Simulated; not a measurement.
The starting structures come from a database of crystals and need not be the phases stable at ambient conditions.

 Where the default PAW files enter, the runs use the earlier of the program's two default sets.

By LDA and PBEsol, the system below comes out a metal.

```xyz
1
Lattice="4.0584 0.0000 0.0000 0.0000 4.0584 0.0000 2.0292 -2.0292 1.6608" Properties=species:S:1:pos:R:3 pbc="T T T"
Sn     0.0000     0.0000     0.0000
```

Space group of this cell: I4/mmm. The cell is taken as given; by PBEsol its mean pressure is -1.8 GPa.

The current runs along the normal of the first two printed vectors, the (001) plane. All runs by the program, plane waves and PAW, without spin-orbit coupling; the base is PBEsol. G/A is the ballistic (Sharvin) conductance per area, averaged over 0.1 eV about the Fermi level on 24 × 24 wavevectors across the current (22 × 22 for all lengths scaled by 1.02). Differences of a few hundredths can be scatter of this mesh, so the change from PBEsol to LDA is not resolved.

```csv
run,mean pressure (GPa),"G/A, both spins (10¹⁵ S/m²)"
base,-1.8,1.24
all lengths scaled by 0.98,1.5,1.34
all lengths scaled by 1.02,-4.2,…
lda in place of pbesol,-3.1,1.22
"lengths across the current scaled by 0.98, ions clamped",0.2,1.31
"lengths along the current scaled by 1.03, ions clamped",-3.2,…
```

Q: Complete the blanks.

A: 
- all lengths scaled by 1.02, G/A, both spins (10¹⁵ S/m²): 1.17
- lengths along the current scaled by 1.03, ions clamped, G/A, both spins (10¹⁵ S/m²): 1.20
